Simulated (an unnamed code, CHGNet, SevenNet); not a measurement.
## ZrGeS (P4/nmm, No. 129, 6 atoms in the cell; start mp-4997): properties by level of theory

```tsv
level (code)	lattice parameter a (Å)	c axis length (Å)
CHGNet 0.3.0	3.671	8.005
CHGNet-r²SCAN	3.644	8.039
SevenNet-l3i5	3.656	8.105
LDA (unnamed code)	3.576	7.933
PBEsol (unnamed code)	3.602	7.987
r²SCAN (unnamed code)	3.639	8.069
```

Caveats: the relaxation could not lower the start's symmetry, so the cell can be a saddle point above a distorted one (CHGNet 0.3.0, CHGNet-r²SCAN, SevenNet-l3i5, LDA, PBEsol, r²SCAN). The unnamed code's density-functional and Hartree–Fock values are scalar-relativistic unless marked +SOC, with PAW data made under PBE.

A start named mp-… is a Materials Project structure, which need not be a measured phase.

The unnamed code is an electronic-structure program.
